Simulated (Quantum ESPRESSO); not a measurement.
## Worked example: self-consistent single point of Tc (P1, 4 atoms in the cell) in Quantum ESPRESSO

Level of theory: LDA (PZ), GBRV 1.5 ultrasoft (LDA) pseudopotentials (plane waves; Quantum ESPRESSO).

This input was run:

```fortran
&CONTROL
 calculation = 'scf'
 prefix = 'run'
 outdir = './tmp'
 pseudo_dir = './'
 tprnfor = .true.
 tstress = .true.
/
&SYSTEM
 ibrav = 0
 nat = 4
 ntyp = 1
 ecutwfc = 40
 ecutrho = 320
 occupations = 'smearing'
 smearing = 'cold'
 degauss = 0.0147
/
&ELECTRONS
 conv_thr = 1.0d-9
 mixing_beta = 0.7
/
ATOMIC_SPECIES
Tc    97.9072  tc_lda_v1.uspp.F.UPF
ATOMIC_POSITIONS {angstrom}
Tc   -0.1336985738    0.0534515305    0.0510570770
Tc    0.0077085590   -0.0259583084    4.4266538342
Tc    0.0148884216    1.6331576503    2.1677684295
Tc    1.4807815932    0.7117041277    6.5090406593
K_POINTS {automatic}
8 8 3  0 0 0
CELL_PARAMETERS {angstrom}
   2.7393600000     0.0000000000     0.0000000000
  -1.3696800000     2.3723550000     0.0000000000
   0.0000000000     0.0000000000     8.7696800000
```

Output (repeated stretches shortened):

```
     G-vector sticks info
     --------------------
     sticks:   dense  smooth     PW     G-vecs:    dense   smooth      PW
     Sum         583     301     91                37229    13195    2299

     bravais-lattice index     =            0
     lattice parameter (alat)  =       5.1766  a.u.
     unit-cell volume          =     384.5999 (a.u.)^3
     number of atoms/cell      =            4
     number of atomic types    =            1
     number of electrons       =        60.00
     number of Kohn-Sham states=           36
     kinetic-energy cutoff     =      40.0000  Ry
     charge density cutoff     =     320.0000  Ry
     scf convergence threshold =      1.0E-09
     mixing beta               =       0.7000
     number of iterations used =            8  plain     mixing
     Exchange-correlation= SLA  PZ   NOGX NOGC
                           (   1   1   0   0   0   0   0)

     crystal axes: (cart. coord. in units of alat)
               a(1) = (   1.000000   0.000000   0.000000 )
               a(2) = (  -0.500000   0.866025   0.000000 )
               a(3) = (   0.000000   0.000000   3.201361 )

     reciprocal axes: (cart. coord. in units 2 pi/alat)
               b(1) = (  1.000000  0.577350 -0.000000 )
               b(2) = (  0.000000  1.154701  0.000000 )
               b(3) = (  0.000000 -0.000000  0.312367 )

     ./tc_lda_v1.uspp.F.UPF
     Pseudo is Ultrasoft + core correction, Zval = 15.0
     Using radial grid of  965 points,  6 beta functions with:
     Q(r) pseudized with  8 coefficients,  rinner =    1.300   1.300   1.300
                                                       1.300   1.300

     atomic species   valence    mass     pseudopotential
     Tc               15.00    97.90720     Tc( 1.00)

     No symmetry found

   Cartesian axes

     site n.     atom                  positions (alat units)
         1        Tc     tau(   1) = (  -0.0488065   0.0195124   0.0186383  )
         2        Tc     tau(   2) = (   0.0028140  -0.0094760   1.6159445  )
         3        Tc     tau(   3) = (   0.0054350   0.5961822   0.7913412  )
         4        Tc     tau(   4) = (   0.5405575   0.2598067   2.3761173  )

     number of k points=    98  Marzari-Vanderbilt smearing, width (Ry)=  0.0147
                       cart. coord. in units 2pi/alat
        k(    1) = (   0.0000000   0.0000000   0.0000000), wk =   0.0104167
        k(    2) = (   0.0000000   0.0000000   0.1041224), wk =   0.0208333
        k(    3) = (   0.0000000   0.1443376   0.0000000), wk =   0.0208333
   [... 95 lines left out ...]

     Dense  grid:    37229 G-vectors     FFT dimensions: (  30,  30,  96)

     Smooth grid:    13195 G-vectors     FFT dimensions: (  24,  24,  72)

     Initial potential from superposition of free atoms

     starting charge      55.9999, renormalised to      60.0000

     negative rho (up, down):  5.135E-01 0.000E+00

     Self-consistent Calculation

     iteration #  1     ecut=    40.00 Ry     beta= 0.70
     Davidson diagonalization with overlap
     ethr =  1.00E-02,  avg # of iterations =  2.0

     negative rho (up, down):  5.052E-01 0.000E+00

     total energy              =    -696.28957548 Ry
     estimated scf accuracy    <       3.97355231 Ry

     iteration #  2     ecut=    40.00 Ry     beta= 0.70
     Davidson diagonalization with overlap
     ethr =  6.62E-03,  avg # of iterations =  2.7

     negative rho (up, down):  5.096E-01 0.000E+00

     total energy              =    -697.28464736 Ry
     estimated scf accuracy    <       0.87058714 Ry

     iteration #  3     ecut=    40.00 Ry     beta= 0.70
     Davidson diagonalization with overlap
     ethr =  1.45E-03,  avg # of iterations =  6.3

     negative rho (up, down):  5.092E-01 0.000E+00

     total energy              =    -696.16105908 Ry
     estimated scf accuracy    <      42.19641258 Ry

   [... 9 blocks of this kind left out ...]

     iteration # 13     ecut=    40.00 Ry     beta= 0.70
     Davidson diagonalization with overlap
     ethr =  9.28E-12,  avg # of iterations =  5.8

     negative rho (up, down):  5.062E-01 0.000E+00

     total energy              =    -697.59035204 Ry
     estimated scf accuracy    <          3.6E-09 Ry

     iteration # 14     ecut=    40.00 Ry     beta= 0.70
     Davidson diagonalization with overlap
     ethr =  6.05E-12,  avg # of iterations =  1.2

     negative rho (up, down):  5.062E-01 0.000E+00

     End of self-consistent calculation

          k = 0.0000 0.0000 0.0000 (  1641 PWs)   bands (ev):

   -44.1760 -44.0837 -43.9970 -43.9025 -16.8866 -16.3427 -16.0455 -15.7435
   -15.7086 -15.6638 -15.6392 -15.5980 -15.5802 -15.5217 -15.5100 -15.4405
    15.1503  17.0002  17.0567  17.0830  20.1110  20.6347  20.6541  20.6629
    20.6868  20.9032  20.9762  21.1601  21.2897  21.4994  21.5639  22.6470
    22.8761  23.6416  23.7656  24.2802

          k = 0.0000 0.0000 0.1041 (  1630 PWs)   bands (ev):

   -44.1614 -44.1159 -43.9639 -43.9181 -16.8015 -16.5649 -15.8213 -15.7351
   -15.7053 -15.6702 -15.6585 -15.5838 -15.5740 -15.5440 -15.5234 -15.4981
    15.4537  16.2479  17.1003  17.2598  20.3029  20.6063  20.6922  20.7684
    20.8222  20.9256  20.9926  21.0475  21.2984  21.3856  21.9104  22.8926
    23.0602  23.4367  23.5750  23.6842

   [... 96 blocks of this kind left out ...]

     the Fermi energy is    22.6481 ev

!    total energy              =    -697.59035204 Ry
     estimated scf accuracy    <          4.0E-10 Ry
     smearing contrib. (-TS)   =       0.00029791 Ry
     internal energy E=F+TS    =    -697.59064994 Ry

     The total energy is F=E-TS. E is the sum of the following terms:
     one-electron contribution =     -92.05946516 Ry
     hartree contribution      =      88.79592896 Ry
     xc contribution           =    -128.02765864 Ry
     ewald contribution        =    -566.29945509 Ry

     convergence has been achieved in  14 iterations

     negative rho (up, down):  5.062E-01 0.000E+00

     Forces acting on atoms (cartesian axes, Ry/au):

     atom    1 type  1   force =     0.02939583   -0.00728562   -0.01026103
     atom    2 type  1   force =     0.01107351   -0.00288125   -0.01226111
     atom    3 type  1   force =    -0.01579529   -0.00367393   -0.00135496
     atom    4 type  1   force =    -0.02467404    0.01384080    0.02387709

     Total force =     0.054213     Total SCF correction =     0.000133

     negative rho (up, down):  5.062E-01 0.000E+00
          total   stress  (Ry/bohr**3)                   (kbar)     P=      -90.92
  -0.00053284  -0.00003291  -0.00018944          -78.38       -4.84      -27.87
  -0.00003291  -0.00066245   0.00003973           -4.84      -97.45        5.85
  -0.00018944   0.00003973  -0.00065894          -27.87        5.85      -96.93

   JOB DONE.
```

The run converged in 14 iterations.

The starting cell comes from a database of computed structures (which also holds hypothetical and non-ambient phases and stackings), without a prior relaxation at this level. Its atoms were displaced at random from the sites of space group no. 194. Spin polarisation is off. With a pressure of about -9 GPa the cell is away from its equilibrium volume at this level.

Cost on one core of a shared machine: roughly 80 s.
